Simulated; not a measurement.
The parent structure is Ta in the bcc (W type) structure (space group Im-3m, No. 229; relaxed with 0.1 eV smearing).

```
CELL_PARAMETERS angstrom
     -1.66023     1.66023     1.66023
      1.66023    -1.66023     1.66023
      1.66023     1.66023    -1.66023
ATOMIC_POSITIONS crystal
  Ta 0.00000 0.00000 0.00000
```

Cartesian axes are those of the cell as printed.

All numbers come from PBE, spin-orbit coupling left out.

It is then changed as follows: the cell is stretched by 1.00 % along z with no lateral relaxation, atoms relaxed at fixed cell.

Task: How does this affect the stress and energy relative to the base?

Result: The stress (xx, yy, zz, yz, xz, xy; compression positive) amounts to (-1.6, -1.6, -2.5, 0.0, 0.0, 0.0) GPa; the energy increases by 1.5 meV/atom.

The cells carry an imposed strain or load. No phonon test of stability was made. All final runs are without spin polarisation.
